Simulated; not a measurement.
The parent structure is KVF3 in the cubic perovskite structure (space group Pm-3m, No. 221; a = 4.1288 Å; ferromagnetic).

Level of theory: r2SCAN, PAW, 500 eV (without spin-orbit coupling), earlier PAW set.

One change was made to it. Results:

```tsv
quantity	base	after
band gap	1.60 eV	1.43 eV
largest site moment	2.25 μB	2.66 μB
shortest interatomic distance	2.064 Å	2.863 Å
```

Question: Which change produced these results?
A. V → Ta
B. K → Na
C. F → I

Answer: C, F → I. For comparison, V → Ta gives a band gap of zero.

The magnetic state is the one reached from the starting moments; the real material's order can differ, and small cells can't hold many antiferromagnetic ones. With I present, leaving out spin-orbit coupling can change the band edges. Whether these cells are dynamically stable was not tested. As relaxed here, KVI3 and KTaF3 are hypothetical phases, not in the database extracts checked. No Hubbard U is applied, and correlation can decide whether such a compound is a metal. Many cubic perovskites are stable only at high temperature; tilts and polar distortions were not tested. Gaps under 0.05 eV, about the width of the smearing, are given as zero.
